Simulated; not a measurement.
Antifluorite K2Se, treated with r²SCAN (PAW).

Run with plane-wave cutoff 560 eV, 8×8×8 k mesh, Fermi–Dirac smearing 0.01 eV, scalar-relativistic PAW data made under PBE.

Computed at the level's own relaxed cell.

**Question.** Predict the band gap, smallest direct gap on the k points sampled and lattice constant a.

**Answer.** 
* **band gap**: 2.54 eV (indirect)
* **smallest direct gap on the k points sampled**: 2.67 eV
* **lattice constant a**: 7.682 Å

Spin–orbit coupling is not included.

The computed numbers hold no vibrational or temperature effects.

The program is a code for electronic structure.
